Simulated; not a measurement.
The complex Mo vacancy + S vacancy in monolayer 1H MoS2 (the Mo site; S 2.41 Å away) and its isolated parts, neutral cells.

Calculation: PBE, PAW (plane waves to 420 eV). Details: 48-site cell; 3×3×1 Γ-centred k-points; energies good to tenths of an eV.

| defect | charge | E_f, elements as references (eV) |
|---|---|---|
| Mo vacancy | 0 | 7.16 |
| S vacancy | 0 | 2.68 |
| Mo vacancy + S vacancy | 0 | 7.84 |

Binding energy, the parts less the complex: 7.16 + 2.68 − (7.84) = 2.00 eV, bound.
